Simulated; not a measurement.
CdSe in the zinc blende type, held in plane at the (001) lattices named and relaxed along the normal at PBE; compressive side. Left out are strains over 5 %, unequal in-plane strains and gaps under 0.1 eV.

Values marked by level come from PBE (plane waves to 420 eV, PAW); HSE06 with spin-orbit coupling (plane waves to 420 eV, PAW). Geometries and values that name no level are of the first. Values not marked SOC have no spin–orbit coupling; PBE gaps are too small against experiment. HSE06 ran on meshes of its own (4×4×3); its edges and gaps are taken over the mesh and over extra points off it, mostly where PBE has its edges.

| in-plane lattice of | in-plane strain (%) | HSE06+SOC gap (eV) |
|---|---|---|
| CdS | -4.360 | 1.20 |
| InP | -3.800 | 1.22 |
| CdS +1 % | -3.400 | 1.23 |
| CdSe -3 % | -2.990 | 1.24 |
| CdSe -2 % | -1.990 | 1.26 |
| CdSe -1 % | -0.9900 | 1.27 |

### Question
Does y = a + b x describe these rows, with x the second column and y the third?

### Answer
Roughly, yes. The gap falls with compression, from 1.27 to 1.20 eV, and a straight line stays within 0.01 eV of every row. But the rows bend: the gap falls by 0.01 eV from -1 to -2 % and by 0.02 eV from -2 to -3 %, and faster still beyond. A line therefore lies too high at both ends and too low in the middle.
